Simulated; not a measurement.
Start from KI in the rock salt structure (space group Fm-3m, No. 225; a = 7.182 Å). Axes: x, y, z lie along the cube axes.

Calculations: PBE (PAW, without spin-orbit coupling).

Before the change:

The gap character is direct at Γ.

Modification: uniaxial strain ε_zz = +0.50 %, all other strain components held at zero; the atoms relax in the strained cell.

**Question.** What does the calculation give for the stress and gap character after the change?

**Answer.** The stress (xx, yy, zz, yz, xz, xy; compression positive) amounts to (-0.02, -0.02, -0.12, 0.00, 0.00, 0.00) GPa; the gap character is still direct at Γ.

Spin-orbit coupling, missing from the scalar runs, can matter with I. Whether these cells are dynamically stable was not tested. Labels are those of the standard path for the cell's own space group.
